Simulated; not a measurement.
Consider a periodic stack without vacuum, fcc Pb (0 0 1) on tetragonal HfO2 (0 0 1) (film strained to the substrate, started from cuts of the bulks and a machine-learned relaxation; slabs Hf6O12 and Pb4, which can lie off the formulas): substrate slab Hf6O12, film Pb4, surface cells [[0, 1], [-1, 0]] and [[1, 0], [1, 1]], film strained by +1.2 and +1.2 %, outermost planes O/O and Pb/Pb as cut, which need not be the usual terminations and can put a slab off its formula. Its start:

```yaml
crystal:
  lattice:
    - [3.60437, 0.00000, -0.00114]
    - [0.00000, 3.60437, 0.00426]
    - [-0.60882, 0.33100, 27.97151]
  atoms:
    - { symbol: Hf, position: [0.46364, 0.49520, 0.08559] }
    - { symbol: Hf, position: [0.02333, 0.98318, 0.18142] }
    - { symbol: O, position: [0.97306, 0.49978, 0.05194] }
    - { symbol: O, position: [0.07615, 0.48912, 0.14652] }
    - { symbol: O, position: [0.53244, 0.00060, 0.21501] }
    - { symbol: O, position: [0.55848, 0.99183, 0.11660] }
    - { symbol: Hf, position: [0.54099, 0.46175, 0.27527] }
    - { symbol: Hf, position: [0.05581, 0.95207, 0.36847] }
    - { symbol: O, position: [0.03462, 0.49499, 0.23917] }
    - { symbol: O, position: [0.05484, 0.45895, 0.33300] }
    - { symbol: O, position: [0.56190, 0.98504, 0.40394] }
    - { symbol: O, position: [0.55178, 0.96085, 0.31018] }
    - { symbol: Hf, position: [0.57005, 0.45425, 0.46238] }
    - { symbol: Hf, position: [0.04119, 0.94791, 0.55817] }
    - { symbol: O, position: [0.06788, 0.48478, 0.42830] }
    - { symbol: O, position: [0.12441, 0.45087, 0.52643] }
    - { symbol: O, position: [0.55935, 0.94521, 0.59121] }
    - { symbol: O, position: [0.63530, 0.95424, 0.49661] }
    - { symbol: Pb, position: [0.72077, 0.77958, 0.77577] }
    - { symbol: Pb, position: [0.21221, 0.28232, 0.69754] }
    - { symbol: Pb, position: [0.75072, 0.74316, 0.94848] }
    - { symbol: Pb, position: [0.23808, 0.26081, 0.87009] }
```

The start was prepared with a machine-learned potential, and the result is one local minimum, with the in-plane cell held and forces under 0.04 eV/Å; the film can end far from its bulk form.

All values below come from PBE (plane waves to 420 eV, PAW). Scalar-relativistic, without spin–orbit coupling; the runs are not spin-polarised. Its k-point mesh 9×9×1, Fermi–Dirac width 0.05 eV.

Predict the relaxed interface.


- period: 28.28 Å
- heights between the nearest atoms of the two slabs at the two interfaces: 2.88 and 2.97 Å
